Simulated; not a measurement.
**Effect of tensor shear ε_xz = +2.00 % on BN**

The reference is BN (space group P6_3/mmc, No. 194; a = 2.506 Å, c = 6.615 Å; layered, stacked along the Cartesian z axis). Axes: x lies along a and z along c of the hexagonal cell.

The change: tensor shear ε_xz = +2.00 % (engineering shear γ = 0.0400), atoms relaxed at fixed cell.

Level of theory: PBE-D3(BJ) (PAW, no spin-orbit coupling). Settings: 15×15×5 k-points, 0.05 eV Fermi–Dirac smearing.

The space group becomes C2/c (No. 15) (base: P6_3/mmc (No. 194)) and the shortest interatomic distance is still 1.447 Å. The energy is nearly the same and the pressure (mean of the normal stresses, compression positive) goes from zero to -0.07 GPa. The band gap drops by 0.01 eV to 4.23 eV (an upper bound: an edge found on the path is not a true extremum; the changed cell) and the stress (xx, yy, zz, yz, xz, xy; compression positive) is (-0.20, -0.05, 0.04, 0.00, -0.19, 0.00) GPa.

Cost of the whole job for the changed cell (relaxation, final SCF and bands): around 21 core-seconds (rough).

The cells carry an imposed strain or load. Stability against distortions was not tested.
